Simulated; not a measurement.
Relaxation of a Pt vacancy in TiPt3 (Pm-3m), neutral cell, lattice held fixed. The atoms near the vacancy were first moved at random by about 0.07 Å, so the energy gained is not the vacancy's own relaxation energy. Level of theory: PBE, PAW (plane waves to 420 eV).

Input file:

Input:
```yaml
crystal:
  lattice:
    - [7.8963842, 0.0, 0.0]
    - [0.0, 7.8963842, 0.0]
    - [0.0, 0.0, 7.8963842]
  atoms:
    - { symbol: Ti, position: [-0.00082, -0.0011641, 0.0041757] }
    - { symbol: Ti, position: [0.0015218, 0.0032723, 0.5006941] }
    - { symbol: Ti, position: [0.0056351, 0.5064464, -0.0026912] }
    - { symbol: Ti, position: [0.0020428, 0.4984214, 0.5006327] }
    - { symbol: Ti, position: [0.4890139, -0.0018617, -0.0056399] }
    - { symbol: Ti, position: [0.4970866, 0.0030514, 0.5007761] }
    - { symbol: Ti, position: [0.5025434, 0.5068268, -0.0002636] }
    - { symbol: Ti, position: [0.4975817, 0.4979749, 0.5004972] }
    - { symbol: Pt, position: [0.2506648, 0.2503539, 0.5006774] }
    - { symbol: Pt, position: [0.2498848, 0.7508852, 0.0008087] }
    - { symbol: Pt, position: [0.2493391, 0.7505985, 0.5002652] }
    - { symbol: Pt, position: [0.7505005, 0.2516025, 0.0003824] }
    - { symbol: Pt, position: [0.7483905, 0.2496033, 0.5008396] }
    - { symbol: Pt, position: [0.7498037, 0.7495325, 0.0008073] }
    - { symbol: Pt, position: [0.7500285, 0.7516186, 0.5004786] }
    - { symbol: Pt, position: [0.0030633, 0.2579833, 0.2524657] }
    - { symbol: Pt, position: [0.0146102, 0.2574201, 0.7617913] }
    - { symbol: Pt, position: [0.0015795, 0.7505047, 0.2537855] }
    - { symbol: Pt, position: [0.0010955, 0.7508444, 0.7479125] }
    - { symbol: Pt, position: [0.4973926, 0.2444087, 0.2365508] }
    - { symbol: Pt, position: [0.4915486, 0.24467, 0.7698608] }
    - { symbol: Pt, position: [0.4976532, 0.7505099, 0.2539071] }
    - { symbol: Pt, position: [0.4979842, 0.7505558, 0.7472555] }
    - { symbol: Pt, position: [0.2376578, 0.0058789, 0.244706] }
    - { symbol: Pt, position: [0.2541699, 0.0026673, 0.7686244] }
    - { symbol: Pt, position: [0.2430658, 0.4919427, 0.2454121] }
    - { symbol: Pt, position: [0.2503727, 0.5058657, 0.7602579] }
    - { symbol: Pt, position: [0.749745, 0.0023835, 0.2527619] }
    - { symbol: Pt, position: [0.749596, 0.0028031, 0.7482416] }
    - { symbol: Pt, position: [0.7494924, 0.4988256, 0.2542782] }
    - { symbol: Pt, position: [0.7496385, 0.4984943, 0.7462755] }
  symmetry: { detect: false }
basis:
  ecutwfc: 420
  ecutrho_ratio: 4
  xc_grid: 2
kpoints:
  mp_grid: { grid: [2, 2, 2], shift: [0.5, 0.5, 0.5] }
hamiltonian:
  xc: pbe
  dispersion: none
  pseudopotentials: { kind: paw }
scf:
  occupations: { method: fermi_dirac, width: 0.1 }
  n_extra_bands: 39
  lower_state_search: "off"
relax:
  f_tol: 0.025
  max_steps: 70
  adjacent_minimum: "off"
  escape_saddle: false
output:
  forces: true
```

Output (shortened: later set-up and iteration lines, positions, band rows cut):

```
Relaxation: its limit of steps is 70 (relax.max_steps)
WARN dft: RAYON_NUM_THREADS=4 ignored (pool sized by the plan → 4); use --threads N
Pseudopotentials: kind: paw
Pseudopotential: Ti, paw, valence charge 12
Pseudopotential: Pt, paw, valence charge 18
Functional definition: PBE
Crystal: 31 atoms, lattice volume = 492.362 Å³
Basis set: ecut = 420 eV, 9771 PW (Γ), exchange–correlation on 108×108×108 points (8 copies of the dense FFT grid, shifted against one another)
Bands: 294, of which v1, the nominal top of the filled ones, is band 255 counted from 1 (254 counted from 0)
Symmetry: 1 space group operations
k-points: 4 of 8 (time reversal used)
Initial density: superposition of atomic densities (neutral atoms: chi_scale 0, normalization atom), corrected by the library's trained network
Initial wavefunctions: pseudopotential atomic-orbital guess
Eigensolver: davidson
Functional: x = pbe(κ = 0.804, μ = 0.2195149727645171), c = pbe(β = 0.06672455060314922)
SCF iter   1: F=—  HF=-308051.910338 eV  |F-HF|=—  |Δ(HF+E_count)|=         —  Δρ=9.77e-3  dr2=6.06e-1  ethr=1.77e-3  ⟨swp⟩=5.0  Hψ=3633  notcnv=0
all-band conjugate gradients solve this SCF's bands
preconditioner: auto → Kerker (q_TF=auto, 2.744 Å⁻¹)
SCF iter   2: F=—  HF=-308051.888194 eV  |F-HF|=—  |Δ(HF+E_count)|=   2.21e-2  Δρ=4.78e-3  dr2=1.53e-1  ethr=1.19e-4  ⟨swp⟩=1.2  Hψ=1362  notcnv=0
SCF iter   3: F=—  HF=-308051.878855 eV  |F-HF|=—  |Δ(HF+E_count)|=   9.34e-3  Δρ=5.32e-4  dr2=2.05e-3  ethr=3.00e-5  ⟨swp⟩=2.0  Hψ=1313  notcnv=0
SCF iter   4: F=—  HF=-308051.880775 eV  |F-HF|=—  |Δ(HF+E_count)|=   1.92e-3  Δρ=1.39e-4  dr2=4.46e-4  ethr=4.01e-7  ⟨swp⟩=2.0  Hψ=1701  notcnv=0
SCF iter   5: F=—  HF=-308051.880732 eV  |F-HF|=—  |Δ(HF+E_count)|=   4.26e-5  Δρ=4.86e-5  dr2=4.69e-5  ethr=8.75e-8  ⟨swp⟩=2.0  Hψ=1477  notcnv=0
SCF iter   6: F=-308051.880723 eV  HF=-308051.880727 eV  |F-HF|=4.61e-6  |Δ(HF+E_count)|=   4.79e-6  Δρ=1.74e-5  dr2=7.49e-6  ethr=3.06e-9  ⟨swp⟩=4.0  Hψ=3636  notcnv=0
SCF 1 converged in 6 iterations: F = -308051.880723 eV  dr2 = 7.49e-6
relax step   1: F+E_penalty+E_count = -308051.88072258 eV  Δ(F+E_penalty+E_count) = +0.000e0 eV  max|allowed force component| = 8.264e-1 eV/Å  Δτ_max = 0.0000 Å  (6 SCF iters, dr2 threshold 1.56e-5 eV, accepted)
density extrapolation: transplant  |δρ|_rms = 5.359e-2 e/Å³  SAD shift = 2.867e-1 e/Å³
SCF 2 converged in 6 iterations: F = -308052.103291 eV  dr2 = 2.95e-5
relax step   2: F+E_penalty+E_count = -308052.10329053 eV  Δ(F+E_penalty+E_count) = -2.226e-1 eV  max|allowed force component| = 9.656e-1 eV/Å  Δτ_max = 0.1950 Å  (6 SCF iters, dr2 threshold 4.27e-5 eV, accepted)
density extrapolation: transplant  |δρ|_rms = 5.367e-2 e/Å³  SAD shift = 1.232e-1 e/Å³
SCF 3 converged in 6 iterations: F = -308052.297073 eV  dr2 = 4.20e-6
relax step   3: F+E_penalty+E_count = -308052.29707297 eV  Δ(F+E_penalty+E_count) = -1.938e-1 eV  max|allowed force component| = 1.859e-2 eV/Å  Δτ_max = 0.0829 Å  (6 SCF iters, dr2 threshold 5.83e-5 eV, accepted)
SCF 4 converged in 6 iterations: F = -308052.297076 eV  dr2 = 1.07e-9
relax step   4: F+E_penalty+E_count = -308052.29707575 eV  Δ(F+E_penalty+E_count) = -2.777e-6 eV  max|allowed force component| = 1.851e-2 eV/Å  Δτ_max = 0.0000 Å  (6 SCF iters, accepted)
SCF converged after 6 iterations
Free energy (F): -308052.297076 eV
Harris-Foulkes:  -308052.297076 eV  (|F-HF|=5.24e-10)
Internal energy: -308051.660213 eV  (E = F + TS)
E sigma→0 (E₀):  -308051.978645 eV
Entropy (-TS):   -0.636862 eV (-20.544 meV/atom)
Fermi energy:    20.560700 eV
--- Per-component energies (eV) ---
  E_band       = -4962.929700
  E_kinetic    = 16833.321585
  E_local      = -44027.694497  (includes V_loc(G=0)·N_el)
  E_nonlocal   = 4624.120617
  E_hartree    = 16776.967280
  E_xc         = -6814.527263
  E_vxc        = -7959.081876  (∫ρ·V_xc dr)
  E_paw        = -225809.172821  (= ΣΔE_a)
  E_vpaw       = -7987.537014  (= ΣTr[D̂ρ^β])
  E_aug_tail   = 0.005643  (compensation charges beyond the density's cutoff)
  E_ewald      = -69634.680757
  E_smearing   = -0.636862  (= −TS)
  E_closure    = 0.000000  (closes the sum)
  Σ components = -308052.297076   (vs F -308052.297076, Δ=0.00e0)
  [band-id]    e_kinetic+e_local+e_nonlocal+2·e_hartree+e_vxc+e_vpaw+e_augmentation_tail = -4962.930983   (vs E_band -4962.929700, Δ=-1.28e-3)
--- Forces (eV/Å), atoms counted from 1 ---
  atom   1  Ti     0.00782714     0.00743998    -0.00658123
  atom   2  Ti     0.00231533    -0.00434838     0.00771590
  atom   3  Ti     0.00993092    -0.00587996     0.00437703
  atom   4  Ti    -0.01602182     0.00789618    -0.00064252
  atom   5  Ti     0.00630503    -0.00081991     0.00756388
  atom   6  Ti     0.00365365    -0.01227412    -0.00040506
  atom   7  Ti    -0.01102504    -0.01410359    -0.00115068
  atom   8  Ti    -0.00466249     0.00145208     0.01192666
  atom   9  Pt    -0.00959843    -0.01149772     0.00595469
  atom  10  Pt     0.00055963     0.00580073     0.01186945
  atom  11  Pt     0.00524696     0.00024567     0.00367225
  atom  12  Pt    -0.00264770     0.00167483    -0.01236321
  atom  13  Pt    -0.00468498    -0.00208838    -0.00185148
  atom  14  Pt    -0.00213635    -0.00521400    -0.01211193
  atom  15  Pt     0.00458567    -0.00194135    -0.00139187
  atom  16  Pt     0.00868474    -0.00803090    -0.01141106
  atom  17  Pt    -0.00108136     0.00696150     0.00539446
  atom  18  Pt    -0.00415527    -0.00718754    -0.00036294
  atom  19  Pt     0.00643227     0.00886589    -0.00045610
  atom  20  Pt     0.00264460     0.00926749    -0.00456614
  atom  21  Pt     0.00774481     0.00006906     0.00294737
  atom  22  Pt    -0.00574453     0.00765298     0.00107171
  atom  23  Pt     0.00317317     0.00637650    -0.00324057
  atom  24  Pt    -0.00532949     0.00993294    -0.00133286
  atom  25  Pt    -0.01850907    -0.00520791    -0.01144529
  atom  26  Pt     0.00852266    -0.00565526    -0.00369686
  atom  27  Pt     0.01079848     0.00252523     0.00829038
  atom  28  Pt    -0.00343797     0.00448130    -0.00337103
  atom  29  Pt    -0.01371416     0.00511459     0.00175375
  atom  30  Pt     0.00515728    -0.00470028     0.00642001
  atom  31  Pt     0.00916520     0.00319120    -0.00258545
  max |Σ_I F_I| component: 8.74e-6 eV/Å
--- Band table ---
  band table: none
--- Relaxed structure (4 steps of the walk, 4 accepted, 0 SCFs on fresh bases) ---
  F+E_penalty+E_count = -308052.29707575 eV   max|allowed force component| = 1.851e-2 eV/Å
```
